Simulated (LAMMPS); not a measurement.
Dislocation glide with the stress varied; first case: a periodic row of edge dislocations in Pd (fcc), 139 Å apart on the (111) plane, under a shear stress of 50 MPa at 300 K (18180 atoms).

Method: classical MD, pair style eam, the elements' _u3.eam files (universal-3 set of Foiles, Baskes and Daw), run in LAMMPS.

```json
[
 {"stress (MPa)": "50", "speed": "855 ± 7 m/s", "drag": "1.6e-5 Pa s"},
 {"stress (MPa)": "100", "speed": "1112 ± 3 m/s", "drag": "2.5e-5 Pa s"},
 {"stress (MPa)": "200", "speed": "1138 ± 6 m/s", "drag": "4.8e-5 Pa s"}
]
```

Caution: at such speeds drag grows with speed, so τ b / v is not the low-speed coefficient.

The ± values are statistical; the model's systematic error is not in them.
